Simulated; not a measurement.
**Response to strain in MgSe**

Base system: MgSe in the rock salt structure (space group Fm-3m, No. 225; a = 5.4733 Å). Axes: x, y, z lie along the cube axes.

Strains are applied to the cell and any free atomic positions relax; under biaxial strain the out-of-plane vector relaxes too.

All numbers come from Kohn–Sham DFT with the r2SCAN functional, run with PAW and 500 eV plane waves, without spin-orbit coupling, earlier PAW set.

```tsv
variant	band gap	gap character	electron mass	space group
base	2.48 eV	indirect, Γ → X	0.48 mₑ along k, 0.25 mₑ across (at X)	Fm-3m (No. 225)
biaxial strain +0.69 %, plane normal [110], relaxed out of plane	2.41 eV	indirect, Γ → T	0.48 mₑ along k, 0.25 mₑ across (at T)	Immm (No. 71)
isotropic strain +2.22 %	2.37 eV	indirect, Γ → X	0.47 mₑ along k, 0.25 mₑ across (at X)	Fm-3m (No. 225)
uniaxial strain ε_yy = +5.98 %	2.16 eV	indirect, Γ → X	0.45 mₑ along k, 0.26 mₑ across (at X)	I4/mmm (No. 139)
```

A biaxial case was relaxed in a doubled cell and then solved in the primitive one. Masses are band curvatures over ±0.01 Å⁻¹ around the edge. Along k means along the line from Γ to the band edge. Whether these cells are dynamically stable was not tested. Labels are those of the standard path for the cell's own space group.
